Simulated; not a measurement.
Data:

```
C
1.0
    0.00000     1.77902     1.77902
    1.77902     0.00000     1.77902
    1.77902     1.77902     0.00000
C
2
Direct
  0.00000   0.00000   0.00000
  0.25000   0.25000   0.25000
```

Calculation: LDA, finite-displacement electron-phonon coupling, linearised Boltzmann equation (plane waves, PAW, scalar-relativistic). Condition of this run: hydrostatic pressure -10 GPa (the target of the relaxation). Cell: relaxed with this functional, without spin-orbit coupling, then loaded as said.

Q: Predict the intrinsic electron mobility at 300 K.

A: 1570 cm²/(V·s).

Scattering by harmonic phonons alone: no impurities, screening or carrier-carrier scattering, bands fixed at 0 K. From a coarser fine mesh the values given move by up to 5 %. The mesh was bound by memory.
